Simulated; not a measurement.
Band offsets of SrHfO3 less SrTiO3 at a (001) junction, both in the cubic perovskite type (SrHfO3 held in this type, which need not be the stable form; untilted and non-polar, as the cell's symmetry holds it, where a distortion can lie lower) on the lattice of SrHfO3, plain interfaces, from a 4/4 superlattice relaxed at PBE. Every level ran on that geometry; hybrids on coarser meshes.

Values marked by level come from PBE (plane waves to 420 eV, PAW); HSE06 (plane waves to 420 eV, PAW). Geometries and values that name no level are of the first. No spin–orbit coupling; the runs are not spin-polarised; PBE gaps are too small against experiment. Its k-point mesh 6×6×1, Fermi–Dirac width 0.01 eV. HSE06 ran on meshes of its own (5×5×5, 4×4×1); its edges and gaps are taken over the mesh and over extra points off it, mostly where PBE has its edges.

```
level                     valence offset (eV)  conduction offset (eV)  alignment
------------------------  -------------------  ----------------------  ---------
PBE                                     -0.21                       –          –
HSE06 edges, PBE line-up                  ___                     ___        ___
HSE06                                     ___                     ___          –
```

Problem. Fill in the missing entries.

Solution. 
- HSE06 edges, PBE line-up, valence offset (eV): -0.23
- HSE06 edges, PBE line-up, conduction offset (eV): +2.03
- HSE06 edges, PBE line-up, alignment: type I
- HSE06, valence offset (eV): -0.17
- HSE06, conduction offset (eV): +2.09

Against the last row, PBE's valence offset differs by -0.04 eV (PBE less that row).
